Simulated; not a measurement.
An input (PBEsol, PAW, cutoff 420 eV, spin-orbit coupling left out):

Input:
```yaml
crystal:
  lattice:
    - [0, 3.0552667794, 3.0552667794]
    - [3.0552667794, 0, 3.0552667794]
    - [3.0552667794, 3.0552667794, 0]
  atoms:
    - { symbol: Mg, position: [0, 0, 0] }
    - { symbol: Si, position: [0.25, 0.25, 0.25] }
    - { symbol: Si, position: [0.75, 0.75, 0.75] }
basis: { ecutwfc: 420, ecutrho_ratio: 4, xc_grid: 2, fft_grid_basis: typed }
kpoints: { mp_grid: { grid: [13, 13, 13] } }
hamiltonian:
  xc: pbesol
  dispersion: none
  pseudopotentials: { kind: paw }
scf: { occupations: { method: fermi_dirac, width: 0.05 }, convergence: { dr2_threshold: 0.0000000003 } }
output: { forces: true, stress: true }
checkpoint: { write: state.ck, write_every: 1000 }
```

Task: Which set-up lines will the program print for symmetry, k-points, plane waves at Γ and bands?

Result: Space group Fm-3m (ITA 225) with 48 operations, k-points 84 of 2197, 1139 plane waves at Γ, 13 bands.

Swap products start from the parent's structure and symmetry; they can be hypothetical, and stability was not tested.
